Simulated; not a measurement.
```
CELL_PARAMETERS angstrom
      4.07765     0.00000     0.00000
      0.00000     5.75065     0.00000
      0.00000     0.00000    21.15565
ATOMIC_POSITIONS crystal
  Al 0.00000 0.98203 0.99953
  As 0.50000 0.22534 0.00187
  Al 0.50000 0.48164 0.09543
  As 0.00000 0.72893 0.09543
  Al 0.00000 0.98203 0.19132
  As 0.50000 0.22534 0.18898
  In 0.50000 0.50063 0.28945
  P  0.00000 0.76528 0.28694
  In 0.00000 0.00336 0.39002
  P  0.50000 0.26462 0.39181
  In 0.50000 0.50423 0.49362
  P  0.00000 0.76526 0.49281
  In 0.00000 0.00358 0.59543
  P  0.50000 0.26436 0.59543
  In 0.50000 0.50423 0.69723
  P  0.00000 0.76526 0.69804
  In 0.00000 0.00336 0.80084
  P  0.50000 0.26462 0.79904
  In 0.50000 0.50063 0.90140
  P  0.00000 0.76528 0.90392
```

Calculation: PBE (plane waves to 420 eV, PAW). Scalar-relativistic, without spin–orbit coupling; PBE gaps are too small against experiment. Its k-point mesh 6×4×1, Fermi–Dirac width 0.01 eV.

Q: This cell holds two materials in layers. Name them, and give its gap.

A: A (110) superlattice of 3 layers of AlAs and 7 of InP (both in the zinc blende type), in-plane lattice that of Ge; the cell holds Al3As3In7P7; the substrate's cell, relaxed on its own mesh, departs from cubic by 0.3 %.
The strain of bulk AlAs held on this lattice, in plane and along the normal comes out as +0.66 and +0.39 %, then -0.26 %, the strain of bulk InP held on this lattice, in plane and along the normal is -3.23 and -3.50 %, then +2.58 % and the PBE gap of the superlattice over the mesh and listed points off it comes out as 0.76 eV.
